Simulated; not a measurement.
The parent structure is GaN in the zinc blende structure (space group F-43m, No. 216; a = 4.549 Å). Axes: x, y, z lie along the cube axes.

Modification: tensor shear ε_xz = −3.02 % (engineering shear γ = -0.0604); the atoms relax in the strained cell.

Levels (PAW, earlier PAW set): PBE (420 eV, no spin-orbit coupling); r2SCAN (500 eV, scalar-relativistic without spin-orbit coupling).

The geometry is relaxed with PBE.

| Quantity | Result |
|---|---|
| PBE lowest conduction level above the VBM at special points | Γ 1.28 eV; X 2.97 eV; T 3.13 eV; R 3.97 eV |
| PBE width of the top valence band | 3.70 eV |
| PBE gap character | direct at Γ |

With r2SCAN at the same geometry, the lowest conduction level above the VBM at special points changes from Γ 1.28 eV; X 2.97 eV; T 3.13 eV; R 3.97 eV to Γ 1.67 eV; X 3.37 eV; T 3.54 eV; R 4.49 eV; the width of the top valence band grows by 0.06 eV (3.70 eV → 3.76 eV); the gap character remains direct at Γ.

Single points use the geometry relaxed with PBE. Stability against distortions was not tested. This is not the structure that GaN has at room temperature and ambient pressure. k-point labels follow each cell's own Brillouin zone.
